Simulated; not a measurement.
Step 2 of the relaxation of N vacancy + O on the N site in beta Si3N4, charge +1: positions (Å) and forces (eV/Å). Method: PBE, PAW (plane waves to 420 eV). 2×2×2 shifted k-points, spin-polarised from a moment of 1 μB. The relaxation began from the geometry relaxed at the charge before, with small random moves.

```
83
Lattice="7.6637 0.0000 0.0000 0.0000 13.2739 0.0000 0.0000 0.0000 8.7798" Properties=species:S:1:pos:R:3:forces:R:3 pbc="T T T"
Si     0.2160     3.0813     0.7397   -0.2980   -1.8678   -0.3768
Si     1.3985     5.3716     0.7365   -0.0125    1.3871   -0.2348
Si     1.6194     8.1466     2.2035   -0.0026    0.6780   -0.7415
Si     2.2121    11.7430     0.7336    0.0297   -0.0765   -0.0791
Si     2.3517     1.2019     2.1682    0.6622   -0.7925    0.2625
Si     3.6523     3.8767     2.2811    0.4977   -0.0689   -0.4226
Si     4.0519     9.3372     0.7331    0.1247    0.0673   -0.0060
Si     5.2243    12.1011     0.7302    0.0491   -0.1048    0.1099
Si     5.4457     1.5217     2.1763   -0.0722   -0.4042    0.1845
Si     6.0463     4.9785     0.7459   -0.3419    0.9987   -0.4567
Si     6.2801     7.7735     2.1859    0.1039    0.2569    0.1085
Si     7.4497    10.5590     2.1944   -0.1347    0.0161   -0.0056
N      0.0086     8.8227     2.1900    0.0242   -0.2256   -0.0012
N      1.0371     2.3337     2.1582   -0.7222    0.6422    0.0924
N      1.3746    11.2754     2.1920    0.0931    0.0447    0.0873
N      1.4547     6.4019     2.1669   -0.0440   -1.0782   -0.0150
N      2.3485     0.2186     0.7333   -0.0249    0.2839   -0.2992
N      2.4697     8.6144     0.7301   -0.4028   -0.3432    0.2241
O      2.9991     4.4829     0.7113   -0.3910    0.0657    0.7369
N      3.8164     2.1831     2.1766   -0.2402    0.3454    0.0072
N      3.8263    11.0675     0.7326   -0.0733   -0.0443   -0.0005
N      4.8724     8.8089     2.1892   -0.0527   -0.0345   -0.0782
N      5.1972     4.6544     2.2289   -0.2249   -0.2586   -0.1799
N      5.2621    13.0593     2.1951    0.0342    0.2577   -0.1374
N      6.2922     6.7531     0.7393   -0.0524   -0.4869   -0.1947
N      6.2571     2.0221     0.7224    1.3292    1.0440    0.5030
N      6.6269    11.0564     0.7319    0.0306   -0.0235   -0.0057
Si     0.1733     2.7166     3.6441    0.6646   -0.6148    0.3113
Si     1.3771     5.4794     3.6706    0.4963   -0.0488   -0.5654
Si     1.6127     8.1637     5.1257   -0.0463    0.1697    0.0065
Si     2.2136    11.7494     3.6512   -0.0484   -0.0476    0.0279
Si     2.4017     1.1745     5.1196    0.0604   -0.0546   -0.0496
Si     3.6160     3.9244     5.1291    0.0058   -0.1229   -0.1992
Si     4.0518     9.3292     3.6521   -0.0175    0.0760   -0.0011
Si     5.2261    12.0995     3.6557   -0.0758   -0.0921   -0.0115
Si     5.4355     1.5180     5.1221   -0.1846   -0.2516    0.0851
Si     6.0397     5.1317     3.6729    0.4258    0.1175    0.0938
Si     6.2775     7.8190     5.1204   -0.1052    0.1891    0.0566
Si     7.4543    10.5788     5.1245   -0.1070    0.0430   -0.0615
N     -0.0041     4.4306     3.5932   -0.7283    0.5718   -0.0134
N      0.0112     8.8486     5.1234    0.0382   -0.1008   -0.0055
N      1.0157     2.2412     5.1216   -0.2967    0.2078   -0.1128
N      1.3808    11.2936     5.1240    0.0785    0.0100   -0.0563
N      1.4146     6.4153     5.1204   -0.0727   -0.0518    0.1798
N      2.3369     0.2302     3.6484   -0.0291    0.2644   -0.2932
N      2.4563     8.5935     3.6539    0.1027   -0.0382    0.1987
N      2.8106     4.4467     3.6440   -0.4009    0.2137    0.5348
N      3.8243     2.2015     5.1202    0.0086    0.0882   -0.0249
N      3.8214    11.0624     3.6493    0.0055    0.0201   -0.0010
N      4.8590     8.8361     5.1187    0.0663   -0.0745    0.1122
N      5.2142     4.6492     5.1214   -0.0866   -0.0582    0.0470
N      5.2479    13.0536     5.1201    0.0194    0.2670    0.0364
N      6.2484     6.8513     3.6663   -0.0073   -0.2921   -0.0457
N      6.2687     1.9826     3.6566   -0.0477    0.0683   -0.2496
N      6.6297    11.0663     3.6574    0.1357   -0.0801    0.0286
Si     0.1972     2.7252     6.6010    0.0065   -0.6080   -0.3002
Si     1.3862     5.4537     6.5833    0.3107    0.7046    0.0286
Si     1.6182     8.1339     8.0609    0.1298    0.7923    0.0452
Si     2.2115    11.7512     6.5927    0.0106   -0.1592   -0.0056
Si     2.3821     1.1960     8.0477   -0.0498   -0.4486    0.4658
Si     3.6685     3.8860     8.0115   -0.5408    0.2499   -1.3703
Si     4.0475     9.3326     6.5926    0.0793   -0.0505   -0.0461
Si     5.2247    12.1028     6.5870   -0.0308   -0.1381    0.0344
Si     5.4540     1.5266     8.0745   -0.4903   -0.3199   -0.8264
Si     6.0397     5.1297     6.5752    0.3725    0.1304   -0.1207
Si     6.2818     7.7779     8.0568    0.0715    0.0292   -0.0635
Si     7.4458    10.5574     8.0485    0.0951    0.0343    0.1059
N     -0.0036     4.4460     6.6581   -0.9263    0.0216   -0.0206
N      0.0130     8.8214     8.0528   -0.0560   -0.2414    0.0529
N      1.0455     2.3365     8.0724   -0.5208    0.4830    0.3585
N      1.3752    11.2798     8.0494   -0.0078   -0.0042    0.0219
N      1.4538     6.3935     8.0606   -0.0328   -1.0581    0.5729
N      2.3476     0.2290     6.5953    0.0048    0.1605   -0.0465
N      2.4598     8.5912     6.5894   -0.0565   -0.1152    0.1176
N      2.7859     4.4375     6.5723    0.6227   -0.2649    0.7138
N      3.8008     2.2072     8.0503    0.6179   -0.4236    0.1540
N      3.8205    11.0634     6.5928    0.0436    0.0829    0.0104
N      4.8735     8.8111     8.0581   -0.0446   -0.0216   -0.0081
N      5.1868     4.6542     8.0114    0.5282    0.0929    0.6569
N      5.2556    13.0622     8.0529    0.0242    0.3133   -0.0117
N      6.2424     6.8479     6.5737   -0.0064   -0.0981    0.1647
N      6.2702     1.9865     6.5834    0.1714    0.1531    0.2936
N      6.6323    11.0641     6.5903   -0.0680    0.0469   -0.0873
```

The cell's energy here lies 0.76 eV above the relaxed end, reached after 19 steps.
